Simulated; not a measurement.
N on the 1x1 (110) surface of zinc-blende GaAs (cut with top plane As + Ga), one in a 2x1 cell, started at the site 'bridge As-Ga (span 5.0 Å)'

Method: PBE (plane waves to 420 eV, PAW).

Slab: 21 atoms, 8.6 Å thick at the start under the adsorbate (thin: gaps and levels are the slab's own); k 3x4x1, smearing 0.01 eV, dipole-corrected; 8 atoms held, the rest relaxed; no symmetry held; spin-polarised, ending with about 1.0 μB a cell; orders that need a larger cell were not tried, no spin-orbit, no U, no dispersion correction. At the end it is bonded to As + Ga. In PBE this state lies 0.37 eV over the lowest of the starts that converged ('top As', where the adsorbate ended below the top plane of the host).

The energy of the end state, in which the adsorbate ended below the top plane of the host, against ½ N2(g) comes out as 54.5 kcal/mol, the change of the step from the bottom to the top vacuum level, against the clean slab is 0.10 eV and the energy released by relaxation comes out as 2.55 eV. The height of the binding atom over the mean of the host atoms within 0.3 Å of the top one is -0.732 Å. The magnetic moment of the cell is 1.00 μB, the largest move of a host atom is 0.54 Å and the note is the adsorbate left its starting site by 1.3 Å. The cost is roughly 40 core-minutes.

A negative adsorption energy means that the adsorbate is more stable on the surface than in its reference.
